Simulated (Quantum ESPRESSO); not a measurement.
Output of a Quantum ESPRESSO run (abridged):

```
     Message from routine setup:
     using ibrav=0 with symmetry is DISCOURAGED, use correct ibrav instead
     G-vector sticks info
     --------------------
     sticks:   dense  smooth     PW     G-vecs:    dense   smooth      PW
     Sum        3253    1639    463               122589    43407    6615

     bravais-lattice index     =            0
     lattice parameter (alat)  =      12.1430  a.u.
     unit-cell volume          =    1266.0846 (a.u.)^3
     number of atoms/cell      =           10
     number of atomic types    =            3
     number of electrons       =        80.00
     number of Kohn-Sham states=           42
     kinetic-energy cutoff     =      40.0000  Ry
     charge density cutoff     =     320.0000  Ry
     scf convergence threshold =      1.0E-10
     mixing beta               =       0.4000
     number of iterations used =            8  plain     mixing
     Exchange-correlation= SLA  PZ   NOGX NOGC
                           (   1   1   0   0   0   0   0)

     crystal axes: (cart. coord. in units of alat)
               a(1) = (   0.000000   0.707107   0.707107 )
               a(2) = (   0.707107   0.000000   0.707107 )
               a(3) = (   0.707107   0.707107   0.000000 )

     reciprocal axes: (cart. coord. in units 2 pi/alat)
               b(1) = ( -0.707107  0.707107  0.707107 )
               b(2) = (  0.707107 -0.707107  0.707107 )
               b(3) = (  0.707107  0.707107 -0.707107 )

     ./ba_lda_v1.uspp.F.UPF
     Pseudo is Ultrasoft + core correction, Zval = 10.0
     Using radial grid of  907 points,  7 beta functions with:
     Q(r) pseudized with  6 coefficients,  rinner =    1.700   1.700   1.700
                                                       1.700   1.700   1.700
                                                       1.700

     ./w_lda_v1.2.uspp.F.UPF
     Pseudo is Ultrasoft + core correction, Zval = 14.0
     Using radial grid of  923 points,  8 beta functions with:
     Q(r) pseudized with  6 coefficients,  rinner =    1.350   1.350   1.350
                                                       1.350   1.350   1.350
                                                       1.350

     ./o_lda_v1.2.uspp.F.UPF
     Pseudo is Ultrasoft + core correction, Zval =  6.0
     Using radial grid of  737 points,  5 beta functions with:
     Q(r) pseudized with  8 coefficients,  rinner =    0.900   0.900   0.900
                                                       0.900   0.900

     atomic species   valence    mass     pseudopotential
     Ba               10.00   137.32700     Ba( 1.00)
     W                14.00   183.84000     W ( 1.00)
     O                 6.00    15.99900     O ( 1.00)

     48 Sym. Ops., with inversion, found

   Cartesian axes

     site n.     atom                  positions (alat units)
         1        Ba     tau(   1) = (   1.0606602   1.0606602   1.0606602  )
         2        Ba     tau(   2) = (   0.3535534   0.3535534   0.3535534  )
         3        Ba     tau(   3) = (   0.7071068   0.7071068   0.7071068  )
         4        W      tau(   4) = (   0.0000000   0.0000000   0.0000000  )
         5        O      tau(   5) = (   0.7071068   1.1109072   0.7071068  )
         6        O      tau(   6) = (   0.7071068   0.3033064   0.7071068  )
         7        O      tau(   7) = (   0.3033064   0.7071068   0.7071068  )
         8        O      tau(   8) = (   1.1109072   0.7071068   0.7071068  )
         9        O      tau(   9) = (   0.7071068   0.7071068   1.1109072  )
        10        O      tau(  10) = (   0.7071068   0.7071068   0.3033064  )

     number of k points=     6
                       cart. coord. in units 2pi/alat
        k(    1) = (   0.1178511   0.1178511   0.1178511), wk =   0.1481481
        k(    2) = (  -0.3535534  -0.3535534   0.5892557), wk =   0.4444444
        k(    3) = (  -0.1178511  -0.1178511   0.3535534), wk =   0.4444444
        k(    4) = (  -0.8249579   0.1178511   0.1178511), wk =   0.4444444
        k(    5) = (  -0.5892557   0.3535534  -0.1178511), wk =   0.4444444
        k(    6) = (  -0.3535534  -0.3535534  -0.3535534), wk =   0.0740741

     Dense  grid:   122589 G-vectors     FFT dimensions: (  72,  72,  72)

     Smooth grid:    43407 G-vectors     FFT dimensions: (  50,  50,  50)

     Initial potential from superposition of free atoms

     starting charge      79.8616, renormalised to      80.0000

     negative rho (up, down):  3.551E-01 0.000E+00

     Self-consistent Calculation

     iteration #  1     ecut=    40.00 Ry     beta= 0.40
     Davidson diagonalization with overlap
     ethr =  1.00E-02,  avg # of iterations =  2.0

     negative rho (up, down):  3.468E-01 0.000E+00

     total energy              =    -563.86164700 Ry
     estimated scf accuracy    <       3.70685806 Ry

     iteration #  2     ecut=    40.00 Ry     beta= 0.40
     Davidson diagonalization with overlap
     ethr =  4.63E-03,  avg # of iterations =  4.8

     negative rho (up, down):  3.451E-01 0.000E+00

     total energy              =    -564.76599793 Ry
     estimated scf accuracy    <       1.32181865 Ry

     iteration #  3     ecut=    40.00 Ry     beta= 0.40
     Davidson diagonalization with overlap
     ethr =  1.65E-03,  avg # of iterations =  3.0

     negative rho (up, down):  3.421E-01 0.000E+00

     total energy              =    -565.01009433 Ry
     estimated scf accuracy    <       0.08779594 Ry

   [... 17 blocks of this kind left out ...]

     iteration # 21     ecut=    40.00 Ry     beta= 0.40
     Davidson diagonalization with overlap
     ethr =  3.50E-13,  avg # of iterations =  3.2

     negative rho (up, down):  3.347E-01 0.000E+00

     total energy              =    -565.01369561 Ry
     estimated scf accuracy    <          2.0E-10 Ry

     iteration # 22     ecut=    40.00 Ry     beta= 0.40
     Davidson diagonalization with overlap
     ethr =  2.55E-13,  avg # of iterations =  2.8

     negative rho (up, down):  3.347E-01 0.000E+00

     End of self-consistent calculation

          k = 0.1179 0.1179 0.1179 (  5402 PWs)   bands (ev):

   -66.7828 -30.9692 -30.9692 -30.9691 -19.2143 -19.1785 -17.1787  -8.9705
    -8.4367  -8.4367  -7.9323  -7.9323  -7.9314  -4.3986  -4.3986  -4.3681
    -4.2669  -4.2669  -4.2301  -2.3982  -2.3700  -2.3700   3.5636   3.5636
     3.8141   3.8772   3.8772   4.0116   5.7113   5.8216   5.8216   6.3557
     6.3557   6.5215   6.8174   6.8781   6.8781   7.3366   7.3366   7.3632
    10.3901  10.4558

          k =-0.3536-0.3536 0.5893 (  5404 PWs)   bands (ev):

   -66.7828 -30.9695 -30.9693 -30.9693 -19.2003 -19.1887 -17.1819  -9.0842
    -8.5188  -8.4577  -7.9567  -7.8428  -7.8309  -4.3164  -4.3128  -4.2776
    -4.2357  -4.2104  -4.1735  -2.5426  -2.4825  -2.3918   3.6582   3.6933
     3.8298   3.8625   4.2159   4.5740   5.1534   5.3811   5.5642   6.0204
     6.1126   6.2925   6.4854   6.5455   6.8030   7.1398   7.1584   7.1891
    10.6936  10.8045

   [... 4 blocks of this kind left out ...]

     highest occupied, lowest unoccupied level (ev):     7.3632   10.0837

!    total energy              =    -565.01369561 Ry
     estimated scf accuracy    <          3.5E-11 Ry

     The total energy is the sum of the following terms:
     one-electron contribution =    -186.95404135 Ry
     hartree contribution      =     133.87033713 Ry
     xc contribution           =    -167.09602515 Ry
     ewald contribution        =    -344.83396624 Ry

     convergence has been achieved in  22 iterations

     negative rho (up, down):  3.347E-01 0.000E+00

     Forces acting on atoms (cartesian axes, Ry/au):

     atom    1 type  1   force =     0.00000000    0.00000000    0.00000000
     atom    2 type  1   force =     0.00000000    0.00000000    0.00000000
     atom    3 type  1   force =     0.00000000    0.00000000    0.00000000
     atom    4 type  2   force =    -0.00000000   -0.00000000   -0.00000000
     atom    5 type  3   force =    -0.00000000    0.00739102    0.00000000
     atom    6 type  3   force =    -0.00000000   -0.00739102    0.00000000
     atom    7 type  3   force =    -0.00739102   -0.00000000    0.00000000
     atom    8 type  3   force =     0.00739102    0.00000000    0.00000000
     atom    9 type  3   force =     0.00000000    0.00000000    0.00739102
     atom   10 type  3   force =    -0.00000000    0.00000000   -0.00739102

     Total force =     0.018104     Total SCF correction =     0.000002

     negative rho (up, down):  3.347E-01 0.000E+00
          total   stress  (Ry/bohr**3)                   (kbar)     P=     -105.18
  -0.00071499   0.00000000   0.00000000         -105.18        0.00        0.00
   0.00000000  -0.00071499   0.00000000            0.00     -105.18        0.00
   0.00000000   0.00000000  -0.00071499            0.00        0.00     -105.18

   JOB DONE.
```

### Question
Reconstruct the input of this run.

### Answer
Other spellings and defaults could give the same log, and not every line can be read from it. The input that was run (DFT, LDA (PZ), plane waves, GBRV 1.5 ultrasoft (LDA) pseudopotentials):

```fortran
&CONTROL
    calculation = 'scf'
    prefix = 'run'
    outdir = './work'
    pseudo_dir = './'
    tprnfor = .true.
    tstress = .true.
/
&SYSTEM
    ibrav = 0
    nat = 10
    ntyp = 3
    ecutwfc = 40
    ecutrho = 320
    occupations = 'fixed'
    nbnd = 42
/
&ELECTRONS
    conv_thr = 1.0d-10
    mixing_beta = 0.4
/
ATOMIC_SPECIES
Ba   137.3270  ba_lda_v1.uspp.F.UPF
W    183.8400  w_lda_v1.2.uspp.F.UPF
O     15.9990  o_lda_v1.2.uspp.F.UPF
CELL_PARAMETERS {angstrom}
   0.000000000     4.543725000     4.543725000
   4.543725000     0.000000000     4.543725000
   4.543725000     4.543725000     0.000000000
ATOMIC_POSITIONS {crystal}
Ba    0.750000000    0.750000000    0.750000000
Ba    0.250000000    0.250000000    0.250000000
Ba    0.500000000    0.500000000    0.500000000
W     0.000000000    0.000000000    0.000000000
O     0.785530000    0.214470000    0.785530000
O     0.214470000    0.785530000    0.214470000
O     0.785530000    0.214470000    0.214470000
O     0.214470000    0.785530000    0.785530000
O     0.785530000    0.785530000    0.214470000
O     0.214470000    0.214470000    0.785530000
K_POINTS {automatic}
3 3 3  1 1 1
```

The starting cell comes from a database of computed structures (which also holds hypothetical and non-ambient phases and stackings), without a prior relaxation at this level. Spin-orbit coupling is off. With a pressure of about -11 GPa the cell is away from its equilibrium volume at this level. The shifted mesh does not hold Γ, so a gap read on it misses any band edge there.
